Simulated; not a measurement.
A computed series for MgTe: response to strain

Base system: MgTe in the wurtzite structure (space group P6_3mc, No. 186).

```
MgTe
1.0
    4.60846     0.00000     0.00000
   -2.30423     3.99105     0.00000
    0.00000     0.00000     7.50071
Mg Te
2 2
Direct
  0.66667   0.33333   0.00081
  0.33333   0.66667   0.50081
  0.66667   0.33333   0.62439
  0.33333   0.66667   0.12439
```

Cartesian axes are those of the cell as printed.

Strains are applied to the cell and any free atomic positions relax; under stress the whole cell relaxes.

All numbers come from PBE, scalar-relativistic without spin-orbit coupling.

Candidates:
(a) strain tensor (xx, yy, zz, yz, xz, xy) = (−0.44, +1.76, −1.17, +1.85, −0.33, +0.25) %
(b) uniaxial stress, 3 GPa compression along z
(c) strain tensor (xx, yy, zz, yz, xz, xy) = (−0.18, −1.40, +0.87, +1.16, −1.01, +0.53) %

Notes on the quantities. energy relative to the base: free energy F.

Task: Order them by energy relative to the base, highest first.

Result: (b) uniaxial stress, 3 GPa compression along z (+43 meV/atom), (a) strain tensor (xx, yy, zz, yz, xz, xy) = (−0.44, +1.76, −1.17, +1.85, −0.33, +0.25) % (+3.1 meV/atom), (c) strain tensor (xx, yy, zz, yz, xz, xy) = (−0.18, −1.40, +0.87, +1.16, −1.01, +0.53) % (+2.2 meV/atom)

Beyond what the load breaks, stability against distortions was not tested.
